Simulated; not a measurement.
**What biaxial strain −1.29 %, plane normal [111], relaxed out of plane does to FeO**

Base system: FeO in the rock salt structure (space group Fm-3m, No. 225; a = 4.311 Å; ferromagnetic; relaxed with 0.1 eV smearing). Axes: x, y, z lie along the cube axes.

One thing is altered: biaxial strain −1.29 %, plane normal [111], relaxed out of plane (Cartesian); in-plane vectors clamped, the third vector and the atoms free.

Method: PBE, PAW, cutoff 420 eV, no SOC. Settings: 23×23×23 k-points, 0.1 eV Fermi–Dirac smearing.

- Volume per atom = 9.94 Å³ (base 10.01 Å³)
- Space group = R-3m (No. 166) (base Fm-3m (No. 225))
- Shortest interatomic distance = 4.064 bohr (base 4.073 bohr)
- Energy relative to the base (free energy F) = +1.6 meV/atom
- Pressure (mean of the normal stresses, compression positive) = 1.3 GPa (base 0.0 GPa)
- Band gap = zero (base zero)
- Magnetic state = ferromagnetic (base ferromagnetic)
- Largest site moment = 3.44 μB (base 3.45 μB)
- Out-of-plane strain = +1.87 %
- Ratio −ε⊥/ε∥ = 1.45

Stability against distortions was not tested. No Hubbard U is applied and the magnetic state is the run's own (FeO ferromagnetic); small cells can't hold the antiferromagnetic order that many such compounds have, so gaps and moments can be off. In its common phase, real FeO is an antiferromagnetic insulator at low temperature.
